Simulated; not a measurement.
# Carrier properties of WO3 under load (space group P4/mmm)

Data:

```
CELL_PARAMETERS angstrom
      3.79857     0.00000     0.00000
      0.00000     3.79857     0.00000
      0.00000     0.00000     3.81135
ATOMIC_POSITIONS crystal
  W  0.00000 0.00000 0.00000
  O  0.00000 0.00000 0.50000
  O  0.50000 0.00000 0.00000
  O  0.00000 0.50000 0.00000
```

Calculation: PBEsol with spin-orbit coupling, rigid bands (plane waves, PAW). Condition of this run: uniaxial stress zz = -2 GPa (compression positive) (the target of the relaxation). Cell: cell and atoms relaxed with PBEsol, then loaded as said.

* **band gap**: 0.39 eV
* **electron conductivity mass (300 K, dilute)**: 0.26 (x), 0.26 (y), 0.27 (z) mₑ
* **hole conductivity mass (300 K, dilute)**: 2.2 (x), 2.2 (y), 1.71 (z) mₑ
* **effective density of states N_c (300 K)**: 7.0e18 cm⁻³
* **effective density of states N_v (300 K)**: 5.9e20 cm⁻³
* **density-of-states mass, electrons**: 0.43 mₑ
* **density-of-states mass, holes**: 8.2 mₑ
* **Seebeck coefficient, n-type 1e19 cm⁻³, 300 K**: -218 μV/K
* **best n-type power factor at 300 K for τ = 10 fs (best axis; densities from 1e16 to 1e21 cm⁻³ tried, whether or not they can be reached)**: 24 μW/(cm·K²) at 3e20 cm⁻³
* **Seebeck coefficient, p-type 1e19 cm⁻³, 300 K**: 569 μV/K

Rigid bands; masses and Seebeck coefficients take one relaxation time τ for all states and one kind of carrier; polarons and phonon drag are left out.

WO3 under load (space group P4/mmm) is not the form stable at room temperature and pressure; it is a metastable, high-pressure, high- or low-temperature or hypothetical form.
